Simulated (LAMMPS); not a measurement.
Simulation of a free wire of C (diamond structure), 20 Å across, axis along the third conventional axis, 1544 atoms, heated at 6.0e+12 K/s.

Computed with classical MD, pair style tersoff, file SiCGe.tersoff (SiCGe.tersoff-Si(D)-C), run in LAMMPS.

| T (K) | share of atoms, solid-like share | share of atoms, share moved over 2 Å |
|---|---|---|
| 1200 | 0.825 | 0.000 |
| 1320 | 0.819 | 0.000 |
| 1440 | 0.819 | 0.000 |
| 1680 | 0.782 | 0.000 |
| 1800 | 0.753 | 0.000 |
| 1920 | 0.727 | 0.000 |
| 2040 | 0.680 | 0.000 |
| 2160 | 0.637 | 0.000 |
| 2400 | 0.542 | 0.000 |
| 2520 | 0.496 | 0.000 |
| 2640 | 0.452 | 0.000 |
| 2760 | 0.431 | 0.001 |
| 2880 | 0.378 | 0.001 |
| 3120 | 0.256 | 0.000 |
| 3240 | 0.253 | 0.000 |
| 3360 | 0.232 | 0.002 |
| 3480 | 0.200 | 0.003 |
| 3720 | 0.207 | 0.001 |
| 3840 | 0.187 | 0.001 |
| 3960 | 0.185 | 0.010 |
| 4080 | 0.171 | 0.008 |
| 4200 | 0.166 | 0.017 |
| 4440 | 0.131 | 0.032 |
| 4560 | 0.130 | 0.057 |
| 4680 | 0.114 | 0.080 |
| 4800 | 0.110 | 0.099 |
| 4920 | 0.089 | 0.190 |
| 5160 | 0.082 | 0.406 |
| 5280 | 0.066 | 0.631 |
| 5400 | 0.055 | 0.696 |

Read from the full data:
- first temperature step at which 5 % of the atoms have moved over 2 Å: 4560 K

Caution: at ambient pressure real C sublimes or decomposes before or as it melts, so this liquid is the model's. Caution: in nature this polymorph isn't the stable one over the whole range of temperature at this pressure, and short runs keep a crystal in its starting form.
